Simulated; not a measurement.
Results of RPBE (PAW) for SiF4 (I-43m, No. 217, 5 atoms in the cell).

Numerical settings: plane-wave cutoff 520 eV, 10×10×10 k mesh, Fermi–Dirac smearing 0.01 eV, scalar-relativistic PAW data made under PBE.

Cell (relaxed at this level):

```yaml
crystal:
  lattice:
    - [-3.07633, 3.07633, 3.07633]
    - [3.07633, -3.07633, 3.07633]
    - [3.07633, 3.07633, -3.07633]
  atoms:
    - { symbol: Si, position: [0.00000, 0.00000, 0.00000] }
    - { symbol: F, position: [0.70242, 0.70242, 0.70242] }
    - { symbol: F, position: [0.00000, 0.00000, 0.29758] }
    - { symbol: F, position: [0.00000, 0.29758, 0.00000] }
    - { symbol: F, position: [0.29758, 0.00000, 0.00000] }
```

### Question
Estimate the bulk modulus B0, band gap and smallest direct gap on the k points sampled that the calculation returns.

### Answer

- bulk modulus B0 = 1.78 GPa
- band gap = 7.76 eV (indirect)
- smallest direct gap on the k points sampled = 7.94 eV

Note: the relaxation could not lower the start's symmetry, so the cell can be a saddle point above a distorted one.

Computed values are for the static lattice.

The program is a first-principles code.
